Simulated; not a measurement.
Effect of uniaxial strain ε_zz = −1.50 % on NaI

The parent structure is NaI in the rock salt structure (space group Fm-3m, No. 225; a = 6.528 Å). Axes: x, y, z lie along the cube axes.

It is then changed as follows: uniaxial strain ε_zz = −1.50 %, all other strain components held at zero, atoms relaxed at fixed cell.

The values are results of PBE, without spin-orbit coupling, not measurements. Settings: 9×9×9 k-points, 0.05 eV Fermi–Dirac smearing.

The volume per atom falls by 0.522 Å³ to 34.25 Å³ and the space group goes from Fm-3m (No. 225) to I4/mmm (No. 139). The shortest interatomic distance falls by 4.9 pm to 321.5 pm and the energy rises by 0.8 meV/atom. The band gap increases by 0.03 eV to 3.61 eV and the gap character is still direct at Γ. The electron mass stays 0.27 mₑ (at Γ) and the valence-band top at Γ (three highest levels, from the VBM) goes from 0.00, 0.00, 0.00 eV to 0.00, 0.00, -0.02 eV. The valley order (the lowest conduction-band minima on the path, energy above the VBM, named in the base's zone) changes from Γ 3.58 eV; X along ⟨100⟩ 4.48 eV to Γ 3.61 eV; X along [001] 4.48 eV; X along [100] 4.49 eV; L along [1-11] 5.09 eV and the stress (xx, yy, zz, yz, xz, xy; compression positive) amounts to (0.13, 0.13, 0.50, 0.00, 0.00, 0.00) GPa.

Final structure:

```xyz
2
Lattice="0.0000 3.2640 3.2151 3.2640 0.0000 3.2151 3.2640 3.2640 0.0000" Properties=species:S:1:pos:R:3 pbc="T T T"
Na     0.0000     0.0000     0.0000
I      3.2640     3.2640     3.2151
```

Spin-orbit coupling, missing from the scalar runs, can matter with I. Masses are band curvatures over ±0.01 Å⁻¹ around the edge. Stability against distortions was not tested. k-point labels follow each cell's own Brillouin zone.
